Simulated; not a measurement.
# Response to strain in KMgF3

The reference is KMgF₃ in the cubic perovskite structure (space group Pm-3m, No. 221).

```xyz
5
Lattice="4.0541 0.0000 0.0000 0.0000 4.0541 0.0000 0.0000 0.0000 4.0541" Properties=species:S:1:pos:R:3 pbc="T T T"
K      0.0000     0.0000     0.0000
Mg     2.0271     2.0271     2.0271
F      2.0271     0.0000     2.0271
F      0.0000     2.0271     2.0271
F      2.0271     2.0271     0.0000
```

Strains are applied to the cell and any free atomic positions relax.

All numbers come from PBE, without spin-orbit coupling.

```tsv
case	shortest interatomic distance	smallest direct gap	band gap
base	3.831 bohr	7.28 eV	6.96 eV
isotropic strain +0.60 %	3.854 bohr	…	6.83 eV
isotropic strain +1.20 %	3.877 bohr	7.03 eV	…
isotropic strain +1.80 %	3.900 bohr	6.90 eV	6.59 eV
isotropic strain +2.40 %	3.923 bohr	6.79 eV	6.47 eV
isotropic strain +3.00 %	3.946 bohr	6.67 eV	6.36 eV
```

Problem. Some entries are withheld; estimate them.

Solution. 
- isotropic strain +0.60 %, smallest direct gap: 7.15 eV
- isotropic strain +1.20 %, band gap: 6.71 eV

No phonon test of stability was made.
